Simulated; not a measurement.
A 49-atom cell of Cl interstitial in hcp Ti, charge 0, off equilibrium (a step of a relaxation). All values below come from PBE, PAW (plane waves to 420 eV). 4×4×4 shifted k-points, no spin polarisation. The relaxation began from host sites. No random moves were made, so the site's symmetry is held. Other starts of this defect can end lower.

```
49
Lattice="8.816 0.000 0.000 0.000 10.180 0.000 0.000 0.000 9.303" Properties=species:S:1:pos:R:3 pbc="T T T"
Ti    -0.026     1.723     1.200
Ti     0.000     3.409     3.486
Ti     1.428     0.874     3.525
Ti     1.470     4.261     1.169
Ti    -0.042     1.726     5.786
Ti    -0.018     3.411     8.127
Ti     1.355     0.913     7.994
Ti     1.459     4.247     5.808
Ti    -0.018     6.769     1.176
Ti    -0.042     8.454     3.517
Ti     1.459     5.933     3.495
Ti     1.355     9.266     1.309
Ti     0.000     6.771     5.817
Ti    -0.026     8.457     8.103
Ti     1.470     5.919     8.135
Ti     1.428     9.305     5.778
Ti     2.939     1.829     1.307
Ti     2.939     3.446     3.506
Ti     4.449     0.874     3.525
Ti     4.407     4.261     1.169
Ti     2.939     1.747     5.777
Ti     2.939     3.428     8.098
Ti     4.522     0.913     7.994
Ti     4.418     4.247     5.808
Ti     2.939     6.752     1.206
Ti     2.939     8.433     3.526
Ti     4.418     5.933     3.495
Ti     4.522     9.266     1.309
Ti     2.939     6.733     5.796
Ti     2.939     8.350     7.996
Ti     4.407     5.919     8.135
Ti     4.449     9.305     5.778
Ti     5.904     1.723     1.200
Ti     5.878     3.409     3.486
Ti     7.347     0.835     3.490
Ti     7.347     4.243     1.165
Ti     5.920     1.726     5.786
Ti     5.895     3.411     8.127
Ti     7.347     0.870     8.128
Ti     7.347     4.244     5.806
Ti     5.895     6.769     1.176
Ti     5.920     8.454     3.517
Ti     7.347     5.936     3.497
Ti     7.347     9.310     1.175
Ti     5.878     6.771     5.817
Ti     5.904     8.457     8.103
Ti     7.347     5.937     8.139
Ti     7.347     9.345     5.813
Cl     2.939     0.000     0.000
```

### Question
Which atoms (counted from 1) feel the largest forces, and how much energy is released by the end of this relaxation?

### Answer

```csv
atom,Fx,Fy,Fz,size (eV/Å)
Ti7,-0.25,0.16,-0.36,0.46
Ti12,-0.25,-0.16,0.36,0.46
Ti28,0.25,-0.16,0.36,0.46
Ti23,0.25,0.16,-0.36,0.46
Ti17,0.00,0.29,0.34,0.44
Ti30,0.00,-0.29,-0.34,0.44
```
Relaxation lowers the energy by 0.15 eV.
